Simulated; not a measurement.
## CO2 on monolayer 1H WS2, one in a 3x3 cell, started at the site 'over W at depth 1.6 Å'

Host crystal: monolayer 1H WS2, with a band gap (PBE, scalar-relativistic without spin-orbit coupling).

The numbers are results of PBE with D3(BJ) dispersion (plane waves to 420 eV, PAW), not measurements.

Set-up: 30 atoms; mesh 2x2x1; 0.01 eV smearing; dipole correction on; 1 atoms held, the rest relaxed; no symmetry held; no spin, no spin-orbit, no U. At the end no host atom lies within bonding distance. In D3-corrected PBE it is, or lies within 0.03 eV of, the lowest of the starts that converged.

```
Item                                                                                                                                              Value
--------------------------------------------------------------------------------------  ---------------------------------------------------------------
adsorption energy against CO2(g)                                                                                                               -0.19 eV
change of the step from the bottom to the top vacuum level, against the clean slab                                                            -0.008 eV
energy released by relaxation                                                                                                                   1.62 eV
height of the binding atom over the mean of the host atoms within 0.3 Å of the top one                                                          3.150 Å
nearest host atoms of the binding atom                                                                            S at 3.34 Å, S at 3.91 Å, S at 3.91 Å
largest move of a host atom                                                                                                                      0.01 Å
note                                                                                    in the relaxation the adsorbate left its starting site by 0.8 Å
cost                                                                                                                       very roughly 12 core-minutes
```

A negative adsorption energy means that the adsorbate is more stable on the surface than in its reference.
